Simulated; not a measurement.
The starting structures come from a database of crystals and need not be the phases stable at ambient conditions.

 Where the default PAW files enter, the runs use the earlier of the program's two default sets.

## Evanescent states of LaAsO₄ (I4_1/a, not sure to be the ambient phase, 12 atoms a cell, 13.3 Å³ an atom) along the normal of (001)

All values below come from r2SCAN (plane waves, PAW).

The gap is the functional's own, uncorrected, and κ follows it; spin-orbit coupling is left out.

Energies count from the valence-band top; κ is the least over a 6×6 mesh across the current.

| E (eV) | κ (1/Å) | where |
|---|---|---|
| 0.12 | 0.227 | Γ |
| 0.34 | 0.270 | Γ |
| 0.57 | 0.302 | Γ |
| 0.81 | 0.327 | Γ |
| 1.03 | 0.346 | Γ |
| 1.26 | [?] | Γ |
| 1.50 | [?] | Γ |
| 1.73 | [?] | Γ |
| 1.96 | [?] | Γ |
| 2.19 | [?] | Γ |
| 2.42 | [?] | Γ |
| 2.65 | [?] | Γ |
| 2.88 | [?] | Γ |
| 3.10 | [?] | Γ |
| 3.33 | [?] | Γ |
| 3.56 | 0.346 | Γ |
| 3.79 | 0.327 | Γ |
| 4.03 | 0.302 | Γ |
| 4.25 | 0.270 | Γ |
| 4.49 | 0.224 | Γ |
| 4.71 | 0.148 | Γ |

Problem. Some entries are withheld; supply them.

Solution. 
- 1.26, κ (1/Å): 0.361
- 1.50, κ (1/Å): 0.372
- 1.73, κ (1/Å): 0.380
- 1.96, κ (1/Å): 0.385
- 2.19, κ (1/Å): 0.388
- 2.42, κ (1/Å): 0.388
- 2.65, κ (1/Å): 0.385
- 2.88, κ (1/Å): 0.380
- 3.10, κ (1/Å): 0.372
- 3.33, κ (1/Å): 0.361
